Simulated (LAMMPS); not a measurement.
Disordered SiO2 (quartz cells melted beforehand, not crystalline quartz) at 1920 K and zero pressure, with several potentials, in cells of their own sizes.

Interatomic potentials used:
- SiO.1990.vashishta: classical MD, pair style vashishta, file SiO.1990.vashishta (LAMMPS); P. Vashishta, R. K. Kalia, J. P. Rino, and I. Ebbsjo, Phys. Rev. B 41, 12197 (1990).
- SiO.1994.vashishta: classical MD, pair style vashishta, file SiO.1994.vashishta (LAMMPS); Nakano, Kalia, and Vashishta, J. Non-Crystal. Solids, v. 171, p. 157 (1994)
- ionic pair potential bks1990: classical MD, Buckingham potential of van Beest, Kramer and van Santen, Phys. Rev. Lett. 64, 1955 (1990), used with rigid ions (no shells), PPPM sums, short-range terms cut at 10 Å, modified for these runs by an r^-4 repulsive force inside the short-range force's maximum (LAMMPS)

```tsv
potential	state	volume	first peak of g(r), O-Si	coordination number of O by Si	mean phonon frequency	rough cost (ms per atom and simulated ps)
ionic pair potential bks1990	viscous melt or glass; no diffusion seen in 42 ps	12.51 ± 0.03 Å³/atom	1.61 Å, height 11.7	2.02 (counted to 2.14 Å)	18.2 THz	10 to 30
SiO.1990.vashishta	viscous melt or glass; no diffusion seen in 60 ps	13.705 ± 0.008 Å³/atom	1.61 Å, height 13.2	1.99 (counted to 2.42 Å)	19.0 THz	10 to 30
SiO.1994.vashishta	slow or partial motion within 60 ps, no clear phase	19.38 ± 0.06 Å³/atom	1.60 Å, height 16.9	1.94 (counted to 2.54 Å)	17.8 THz	1 to 3
```

Costs are rough: whole-run CPU time with set-up and analysis, from shared machines, in bands a factor of about three wide.

Caution (rows SiO.1990.vashishta; SiO.1994.vashishta): enthalpy drifts during the constant-pressure average: a transition or slow ageing; fluctuation values are void.

States go by the mean squared displacement: a species diffuses where it passes 1.5 Å², still rises and gives D over 1e-6 cm²/s; a crystal has left its structure where atoms lie 0.35 Å off their sites on average or a cubic box changes its shape by 3 %, or the axial ratios of another lie 8 % off the starting cell's, which the potential's own relaxation can also do.

Uncertainties are statistical and leave out the potential's own error and the sample's history: with so little diffusion the networks can't equilibrate in these runs, so volumes and coordination numbers also depend on how the melt was prepared.
